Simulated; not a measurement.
# A computed series for TiGe2: point defects

Take a 12-atom supercell of TiGe$_{2}$ (space group Fddd, No. 70; a = 5.0353 Å, b = 8.6201 Å, c = 8.7489 Å) at its relaxed geometry as the base.

One neutral defect a cell, atoms relaxed at fixed cell.

The values are results of plane-wave PAW DFT at the r2SCAN level (unnamed code 500 eV), without spin-orbit coupling, earlier PAW set, not measurements.

Candidates:
(a) Ca on a Ti site
(b) Ti vacancy
(c) Sn on a Ge site
(d) H interstitial (started 1.62 Å from the nearest host atom)

Base values:

- Pressure: 0.0 GPa

Q: Order them by pressure, highest first.

A: (a) Ca on a Ti site (10.1 GPa), (c) Sn on a Ge site (5.3 GPa), (d) H interstitial (started 1.62 Å from the nearest host atom) (2.1 GPa), (b) Ti vacancy (-0.5 GPa)

The cell is small, so the values are those of an ordered compound at a high defect concentration; dilute-limit values will differ. The final runs are not spin-polarised.
